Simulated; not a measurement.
Base system: TiO2 in the anatase structure (space group I4_1/amd, No. 141; a = 3.798 Å, c = 9.704 Å).

(Cell as relaxed with PBE.)

Levels (PAW, earlier PAW set): PBE (420 eV, scalar-relativistic without spin-orbit coupling); PBEsol (420 eV, no spin-orbit coupling).

Each level relaxes its own structure.

```tsv
quantity	PBE	PBEsol
volume per atom	11.67 Å³	?
lattice parameter a	3.798 Å	?
lattice parameter c	9.704 Å	?
band gap	2.13 eV	?
gap character	indirect, Γ–X (87 % along) → Γ	?
```

### Question
Predict the PBEsol column.

### Answer

- volume per atom, PBEsol: 11.32 Å³
- lattice parameter a, PBEsol: 3.770 Å
- lattice parameter c, PBEsol: 9.555 Å
- band gap, PBEsol: 2.11 eV
- gap character, PBEsol: indirect, Γ–X (87 % along) → Γ

PBE's volume per atom lies 0.35 Å³ above PBEsol's (3.1 %); PBE's lattice parameter a lies 0.0287 Å above PBEsol's (0.8 %); PBE's lattice parameter c lies 0.1484 Å above PBEsol's (1.6 %); PBE's band gap lies 0.02 eV above PBEsol's; the two agree on the gap character. Neither level is exact; PBEsol is the comparison here, not a measurement.

No phonon test of stability was made. The final runs are not spin-polarised.
